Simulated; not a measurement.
**Cost and accuracy: interaction energy of the frozen layers of TaSe2 on TaSe2 (TaSe2 trigonal-prismatic (1H); facing atoms over hollows or bridges), by k-point mesh**

Single points on one relaxed geometry. Cost is the processor time of all runs that the value needs, as a ratio to the cheapest row; the runs were made on one class of machine, shared with other work, so the ratios are rough and given to one figure. Meshes are listed for each cell used.

Method: PBE+D3(BJ) (plane waves to 420 eV, PAW). No spin–orbit coupling; the runs are not spin-polarised. A dipole correction is on.

```tsv
setting	relative cost	interaction energy of the frozen layers (meV/Å²)
3×3×1	1	-36.44
4×4×1	1	-34.40
6×6×1	1	-34.69
9×9×1	2	-34.06
12×12×1	3	-33.60
18×18×1	6	-33.89
24×24×1	10	-33.84
```

The reference row is 24×24×1. Every row stays within 0.50 meV/Å² of the reference from 9×9×1 on (miss -0.22 meV/Å²), at a relative cost of 2 against 10. With nothing dearer than 18×18×1 allowed, 18×18×1 comes closest, missing by -0.05 meV/Å².
